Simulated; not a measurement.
Input and output of a self-consistent single point for SrCu2As2 (I4/mmm, 5 atoms in the cell) (unnamed code).

Method: LDA (PW92), PAW files made with PBE (plane waves; the unnamed code).

```xyz
5
Lattice="-2.1196 2.1196 5.4802 2.1196 -2.1196 5.4802 2.1196 2.1196 -5.4802" Properties=species:S:1:pos:R:3 pbc="T T T"
Sr     0.0000     0.0000     0.0000
Cu     2.1196     0.0000     2.7401
Cu     0.0000     2.1196     2.7401
As     0.0000     0.0000     6.9021
As     0.0000     0.0000     4.0583
```

Reference input (self-consistent single point, DFT, PBEsol, plane waves, PAW files made with PBE): kpoints.mp_grid.grid = 6 6 6; hamiltonian.xc = pbesol; hamiltonian.pseudopotentials = {kind: paw} (the program's default PAW files); scf.occupations.method = fermi_dirac; scf.occupations.width = 0.1 eV. This run's input differs from it in these lines:

Unnamed-code input:
```diff
@@ -14,3 +14,3 @@
 hamiltonian:
-  xc: pbesol
+  xc: lda
   pseudopotentials: { paw: { folder: ./paw }, kind: paw }
```

The program printed (abridged):

```
SCF iter   1: F=—  HF=-26110.720853 eV  |F-HF|=—  |Δ(HF+E_count)|=         —  Δρ=2.43e-1  dr2=5.07e1  ethr=3.10e-3  ⟨swp⟩=8.1  Hψ=6420  notcnv=0
all-band conjugate gradients solve this SCF's bands
preconditioner: auto → Kerker (q_TF=auto, 2.624 Å⁻¹)
SCF iter   2: F=—  HF=-26107.187569 eV  |F-HF|=—  |Δ(HF+E_count)|=    3.53e0  Δρ=9.53e-2  dr2=1.03e1  ethr=3.10e-3  ⟨swp⟩=3.2  Hψ=3036  notcnv=0  defer=2
   [... lines left out ...]
SCF iter   8: F=—  HF=-26105.694901 eV  |F-HF|=—  |Δ(HF+E_count)|=   5.48e-5  Δρ=1.51e-4  dr2=3.36e-5  ethr=7.72e-7  ⟨swp⟩=2.2  Hψ=1869  notcnv=0  defer=32
SCF iter   9: F=—  HF=-26105.694896 eV  |F-HF|=—  |Δ(HF+E_count)|=   5.23e-6  Δρ=6.40e-5  dr2=4.52e-6  ethr=4.31e-8  ⟨swp⟩=2.0  Hψ=2492  notcnv=0  defer=32
SCF iter  10: F=—  HF=-26105.694895 eV  |F-HF|=—  |Δ(HF+E_count)|=   3.93e-7  Δρ=1.97e-5  dr2=4.94e-7  ethr=5.79e-9  ⟨swp⟩=2.2  Hψ=1919  notcnv=0  defer=32
SCF iter  11: F=-26105.694895 eV  HF=-26105.694895 eV  |F-HF|=2.64e-8  |Δ(HF+E_count)|=   6.73e-8  Δρ=4.48e-6  dr2=2.69e-8  ethr=1.28e-10  ⟨swp⟩=11.1  Hψ=7126  notcnv=0
SCF 1 converged in 11 iterations: F = -26105.694895 eV  dr2 = 2.69e-8
Free energy (F): -26105.694895 eV
Internal energy: -26105.637364 eV  (E = F + TS)
E sigma→0 (E₀):  -26105.666130 eV
Entropy (-TS):   -0.057531 eV (-11.506 meV/atom)
Fermi energy:    11.093284 eV
--- Forces (eV/Å), atoms counted from 1 ---
  atom   1  Sr     0.00000000     0.00000000    -0.00000000
  atom   2  Cu     0.00000000    -0.00000000     0.00000000
  atom   3  Cu     0.00000000     0.00000000     0.00000000
  atom   4  As     0.00000000     0.00000000     0.33102240
  atom   5  As     0.00000000    -0.00000000    -0.33102240
--- Stress (GPa, compression-positive) ---
       -7.933872       0.000000      -0.000000
        0.000000      -7.933872       0.000000
       -0.000000      -0.000000      -6.204274
  P = ⅓ Tr σ = -7.3573 GPa (-73.573 kbar)
  The stress holds the Pulay correction. Without it, at fixed plane waves, as pw.x and ABINIT print it: P = -7.3984 GPa
```

The run converged in 11 iterations. Against the reference run the pressure goes from -4.77 to -7.36 GPa and the largest force goes from 0.186 to 0.331 eV/Å.

The starting cell comes from a database of computed structures (which also holds hypothetical and non-ambient phases and stackings), without a prior relaxation at this level. Its lattice was rescaled by a random factor within 2.5 % of one. Spin polarisation is off. With a pressure of about -7 GPa the cell is away from its equilibrium volume at this level. The unnamed code's pressure includes its estimate of the finite-basis (Pulay) stress. The run gives no clean gap (levels at the Fermi energy touch, overlap or are partly filled at this smearing), which alone does not show that the compound is a metal.
